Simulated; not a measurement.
## A computed series for Cs2AgBiBr6: response to strain

Take Cs$_{2}$AgBiBr$_{6}$ (space group Fm-3m, No. 225; a = 11.343 Å) as the base. Axes: x, y, z lie along the cube axes.

Strains are applied to the cell and any free atomic positions relax; under biaxial strain the out-of-plane vector relaxes too.

Calculations: unnamed code, r2SCAN, PAW, cutoff 500 eV, no spin-orbit coupling.

```json
[
 {"variant": "base", "band gap": "1.67 eV", "shortest interatomic distance": "2.814 Å", "gap character": "indirect, X → L", "smallest direct gap": "2.70 eV"},
 {"variant": "biaxial strain −4.07 %, plane normal [001], relaxed out of plane", "band gap": "1.36 eV", "shortest interatomic distance": "2.652 Å", "gap character": "indirect, X → N", "smallest direct gap": "2.60 eV"},
 {"variant": "biaxial strain −0.96 %, plane normal [110], relaxed out of plane", "band gap": "…", "shortest interatomic distance": "…", "gap character": "indirect, X → R", "smallest direct gap": "2.70 eV"},
 {"variant": "isotropic strain −3.34 %", "band gap": "1.47 eV", "shortest interatomic distance": "2.693 Å", "gap character": "indirect, X → L", "smallest direct gap": "2.75 eV"},
 {"variant": "uniaxial strain ε_yy = −0.57 %", "band gap": "1.63 eV", "shortest interatomic distance": "2.789 Å", "gap character": "indirect, M → N", "smallest direct gap": "2.71 eV"},
 {"variant": "uniaxial strain ε_zz = −3.52 %", "band gap": "1.45 eV", "shortest interatomic distance": "2.668 Å", "gap character": "indirect, M → N", "smallest direct gap": "2.74 eV"},
 {"variant": "uniaxial strain ε_zz = +0.39 %", "band gap": "1.67 eV", "shortest interatomic distance": "2.813 Å", "gap character": "indirect, X → N", "smallest direct gap": "2.70 eV"}
]
```

**Question.** What belongs in the blanks?

**Answer.** 
- biaxial strain −0.96 %, plane normal [110], relaxed out of plane, band gap: 1.59 eV
- biaxial strain −0.96 %, plane normal [110], relaxed out of plane, shortest interatomic distance: 2.772 Å

Spin-orbit coupling, missing from the scalar runs, can matter with Bi. No phonon test of stability was made. k-point labels follow each cell's own Brillouin zone.
